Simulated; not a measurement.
GaSe, thickness series

Base system: GaSe in the beta-GaS type structure (space group P6_3/mmc, No. 194; layered, stacked along the Cartesian z axis).

GaSe is taken in the hexagonal space group P6₃/mmc (No. 194), Pearson symbol hP8. Cell: a = 3.753 Å, b = 3.753 Å, c = 16.118 Å, α = 90.00°, β = 90.00°, γ = 120.00°. Ga on 4f is bonded to 3 Se at 2.457 Å and 1 Ga at 2.432 Å (distorted tetrahedral). Se on 4f sees 3 Ga at 2.457 Å (trigonal pyramidal). (Neighbours: up to the widest gap in distance over summed covalent radii, below 1.35, at either atom; far metal-metal contacts left out.)

Free-standing slabs (4 atom(s) a layer) normal to the stacking axis with 15 Å of vacuum; in-plane cell relaxed.

The values are results of r2SCAN+rVV10, no SOC, earlier PAW set, not measurements.

Notes on the quantities. excess energy per area of both faces: slab less bulk energy over the cell's area: twice a surface energy; electron mass: in plane.

| variant | band gap | excess energy per area of both faces | electron mass |
|---|---|---|---|
| base | 1.47 eV | – | – |
| 1 layer | 2.59 eV | 0.24 J/m² | 0.17 mₑ (at Γ) |
| 2 layers | 2.09 eV | 0.25 J/m² | 0.15 mₑ (at Γ) |
| 3 layers | ? | 0.25 J/m² | 0.15 mₑ (at Γ) |
| 4 layers | 1.73 eV | 0.25 J/m² | – |

### Question
Complete the table.

### Answer

- 3 layers, band gap: 1.86 eV

Slab and bulk use different k-meshes, which limits the precision of the excess energy. Masses are band curvatures over ±0.01 Å⁻¹ around the edge. No phonon test of stability was made.
